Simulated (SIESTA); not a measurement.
SIESTA run on bcc Zr (the high-temperature phase) with every second atom taken out (1 atom left in the cell): self-consistent single point without spin polarisation.

Level of theory: LDA PW92, numerical atomic orbitals DZP, PseudoDojo LDA standard norm-conserving potentials (rewritten from UPF to PSML) run with SIESTA.

The change in words: 2 x 1 x 1 supercell, one Zr atom taken out, nothing relaxed; kgrid.MonkhorstPack: 9 9 9 → 5 9 9. Reference geometry:
```
CELL_PARAMETERS angstrom
     -1.79980     1.79980     1.79980
      1.79980    -1.79980     1.79980
      1.79980     1.79980    -1.79980
ATOMIC_POSITIONS crystal
  Zr 0.00000 0.00000 0.00000
```

Reference input (self-consistent single point, DFT, LDA PW92, numerical atomic orbitals DZP, PseudoDojo LDA standard norm-conserving potentials (rewritten from UPF to PSML)): XC.functional = LDA; XC.authors = PW92; potentials = PseudoDojo LDA standard; PAO.BasisSize = DZP; PAO.EnergyShift = 0.01 Ry; MeshCutoff = 300 Ry; kgrid.MonkhorstPack = 9 9 9; OccupationFunction = FD; ElectronicTemperature = 0.1 eV; MaxSCFIterations = 150; SCF.Mixer.Method = Broyden; SCF.Mixer.Weight = 0.1. This run's input differs from it in these lines:

```diff
@@ -9,7 +9,7 @@
 %endblock ChemicalSpeciesLabel
-LatticeConstant              3.117343 Ang
+LatticeConstant              6.234687 Ang
 %block LatticeVectors
-    -0.577350327    0.577350327    0.577350327
-     0.577350327   -0.577350327    0.577350327
-     0.577350327    0.577350327   -0.577350327
+    -0.577350234    0.577350234    0.577350234
+     0.288675117   -0.288675117    0.288675117
+     0.288675117    0.288675117   -0.288675117
 %endblock LatticeVectors
@@ -17,3 +17,3 @@
 %block AtomicCoordinatesAndAtomicSpecies
-     0.000000000    0.000000000    0.000000000  1
+    -0.288675117    0.288675117    0.288675117  1
 %endblock AtomicCoordinatesAndAtomicSpecies
@@ -26,3 +26,3 @@
 %block kgrid.MonkhorstPack
-    9   0   0  0.0
+    5   0   0  0.0
     0   9   0  0.0
```

Log, with long lists cut:

```
        iscf     Eharris(eV)        E_KS(eV)     FreeEng(eV)     dDmax    Ef(eV) dHmax(eV)
   scf:    1    -1374.886710    -1375.688385    -1375.783150  1.528607 -3.920790  3.324697
   scf:    2    -1375.862893    -1375.777516    -1375.871968  0.016811 -4.006670  2.717542
   scf:    3    -1376.101039    -1375.974736    -1376.066600  0.074797 -4.378072  0.145951
   scf:    4    -1375.988748    -1375.982094    -1376.072449  0.011026 -4.361647  0.161974
   scf:    5    -1375.995377    -1375.989664    -1376.077227  0.020251 -4.365491  0.023854
   [... 17 lines left out ...]
   scf:   23    -1375.989509    -1375.989508    -1376.077321  0.000014 -4.366135  0.000534
   scf:   24    -1375.989509    -1375.989508    -1376.077321  0.000012 -4.366165  0.000491
   scf:   25    -1375.989509    -1375.989509    -1376.077321  0.000011 -4.366193  0.000449
   scf:   26    -1375.989509    -1375.989509    -1376.077321  0.000010 -4.366219  0.000409
SCF Convergence by DM+H criterion
max |DM_out - DM_in|         :     0.0000097043
max |H_out - H_in|      (eV) :     0.0004093502
SCF cycle converged after 26 iterations

Using DM_out to compute the final energy and forces

siesta: E_KS(eV) =            -1375.9895

siesta: E_KS - E_eggbox =     -1375.9895

siesta: Atomic forces (eV/Ang):
     1    0.000000   -0.000000    0.000000
   Tot    0.000000   -0.000000    0.000000
   Max    0.000000
   Res    0.000000    sqrt( Sum f_i^2 / 3N )
   Max    0.000000    constrained

Stress tensor Voigt[x,y,z,yz,xz,xy] (kbar):      158.62      108.80      108.80      -27.30       -0.01       -0.01
(Free)E + p*V (eV/cell)    -1379.7280
Target enthalpy (eV/cell)    -1376.0773

siesta: Program's energy decomposition (eV):
siesta: FreeEng =     -1376.077321

siesta: Stress tensor (static) (eV/Ang**3):
   [... lines left out ...]
siesta: Cell volume =         46.640372 Ang**3
siesta:        -125.40800618       -125.40800618  kBar
   [... lines left out ...]
               4dz2    4dxz    4dx2-y2
   1 12.000   1.965   0.679   0.096   1.985   1.985   1.987   0.234   0.234
              0.227   0.579   0.417   0.631   0.579   0.548  -0.028  -0.015

             -0.050  -0.028  -0.026

mulliken: Qtot =       12.000

Mulliken Atomic Populations:
Atom #   charge [q] valence [e]  Species
     1    -0.000000   12.000000  Zr
 Total    -0.000000
```

The run converged in 26 iterations. Against the reference run the free energy rises by 2.38 eV/atom. This is not the formation energy of an isolated vacancy: the supercell has only two sites, so half of all atoms are missing and the structure is a hypothetical, half-empty lattice.

The starting cell comes from a database of computed structures (which also holds hypothetical and non-ambient phases and stackings), without a prior relaxation at this level. Its lattice was rescaled by up to half a per cent. Values carry the incompleteness of an atom-centred basis.
